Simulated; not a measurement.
We look at the energy of one form of Ba2YHO3 over another. The value is E(A) − E(B), in meV per atom.

A: Ba2YHO3 (Immm), 7 atoms in the cell; this is a structure built by hand that this text hasn't matched to a measured one, k-point mesh 8×8×8 on the run's own vectors.
```xyz
7
Lattice="0.0000 -4.4030 0.0000 4.2034 0.0000 0.0000 -2.1017 2.2015 6.8924" Properties=species:S:1:pos:R:3 pbc="T T T"
Y      0.0000     0.0000     0.0000
O      0.0000    -2.2015     0.0000
H      2.1017     0.0000     0.0000
O      0.0000     0.0000     2.2622
O      2.1017    -2.2015     4.6301
Ba     0.0000     0.0000     4.7931
Ba     2.1017    -2.2015     2.0993
```

B: Ba2YHO3 (I4mm), 7 atoms in the cell; this is a structure built by hand that this text hasn't matched to a measured one, k-point mesh 8×8×8 on the run's own vectors.
```yaml
crystal:
  lattice:
    - [0.00000, -4.41258, 0.00000]
    - [4.41258, 0.00000, 0.00000]
    - [-2.20629, 2.20629, 6.80049]
  atoms:
    - { symbol: Y, position: [0.01168, 0.01168, 0.02336] }
    - { symbol: O, position: [0.49222, 0.99222, 0.98445] }
    - { symbol: O, position: [0.99222, 0.49222, 0.98445] }
    - { symbol: O, position: [0.17251, 0.17251, 0.34503] }
    - { symbol: H, position: [0.83073, 0.83073, 0.66146] }
    - { symbol: Ba, position: [0.36346, 0.36346, 0.72693] }
    - { symbol: Ba, position: [0.63716, 0.63716, 0.27433] }
```

Computed with an electronic-structure code (plane waves, PAW), the program's default PAW set, cutoff 420 eV, 500 eV for r2SCAN. The structures are at rest with PBE; other levels are single points on them. HSE06 runs on coarser k-point meshes, mended by the PBE difference between the two meshes. Neutral cells; Fermi-Dirac smearing of at most 0.05 eV in the solids, energies taken to zero width. The lattices are those relaxed with PBE, so at other levels the solids can be strained, which adds to the spread. A dispersion term (D3(BJ), or D4 for r2SCAN) was computed beside these levels and is taken off wherever the name lacks it. Static lattices, no vibrational contributions. The structures are the rest points that the relaxations reached, not proven lowest. The runs are scalar-relativistic, without spin-orbit coupling. No phonons were computed, so the higher form may be unstable once its symmetry is let go.

Task: Predict the value from r2SCAN.

Result: 67 meV/atom for A less B, so Ba2YHO3 (I4mm) (B) lies lower.

Task: Give the value from HSE06 and say how far it parts from r2SCAN.

Result: 
```tsv
Level	value (meV/atom)	less r2SCAN
HSE06	70	3
```

These two levels span 3 meV/atom, from r2SCAN (67) to HSE06 (70).

The program is a quantum-chemistry and plane-wave code.
